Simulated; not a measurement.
A geometry from early in the relaxation of a constructed model of the (0001) surface of hcp Ti, a pseudomorphic layer of Si in the other hollow (bottom of the slab: a bare face, its two planes held).

```yaml
crystal:
  lattice:
    - [2.93864, 0.00000, 0.00000]
    - [-1.46932, 2.54493, 0.00000]
    - [0.00000, 0.00000, 30.00000]
  atoms:
    - { symbol: Ti, position: [0.66667, 0.33333, 0.26844] }
    - { symbol: Ti, position: [0.33333, 0.66667, 0.34596] }
    - { symbol: Ti, position: [0.66667, 0.33333, 0.42493] }
    - { symbol: Ti, position: [0.33333, 0.66667, 0.50291] }
    - { symbol: Ti, position: [0.66667, 0.33333, 0.58190] }
    - { symbol: Ti, position: [0.33333, 0.66667, 0.65568] }
    - { symbol: Si, position: [0.00000, 0.00000, 0.72705] }
```

Set-up: 7 atoms, 13.9 Å thick at the start; mesh 15x15x1; 0.1 eV smearing; dipole correction on; one frame; start symmetry kept, larger cells not searched; no spin, no spin-orbit, no U.

### Question
Which of the free atoms feel forces over three tenths of the largest in PBE, and what are they? Held atoms (counted from 1): 1, 2.

### Answer


```
atom  Fx (eV/Å)    Fy     Fz
----  ---------  ----  -----
Ti5        0.00  0.00  -0.25
Si7        0.00  0.00   0.19
Ti4        0.00  0.00  -0.09
```
